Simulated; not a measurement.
**Cubic perovskite BaLiF₃: properties by level of theory**

```csv
level (code),lattice parameter a (Å),bulk modulus B0 (GPa),band gap (eV)
LDA,3.888,93.3,6.67
PBEsol+SOC,3.959,78.2,6.57
r²SCAN,3.981,80.0,7.40
PBE0,3.994,74.5,9.50
```

Computed values are for a static lattice. Levels without +SOC have no spin–orbit coupling; where heavier elements are present it shifts gaps, mostly down, and can invert bands.  LDA, PBEsol+SOC, r²SCAN, PBE0: the relaxation could not lower the start's symmetry, so the cell can be a saddle point above a distorted one. Each level is taken at its own relaxed cell. Cutoffs and k meshes differ between the levels. The program's density-functional and Hartree–Fock values are scalar-relativistic unless marked +SOC, with PAW data made under PBE.

Caveats: the relaxation could not lower the start's symmetry, so the cell can be a saddle point above a distorted one (LDA, PBEsol+SOC, r²SCAN, PBE0). The program's density-functional and Hartree–Fock values are scalar-relativistic unless marked +SOC, with PAW data made under PBE.

The program is a quantum-chemistry and plane-wave code.
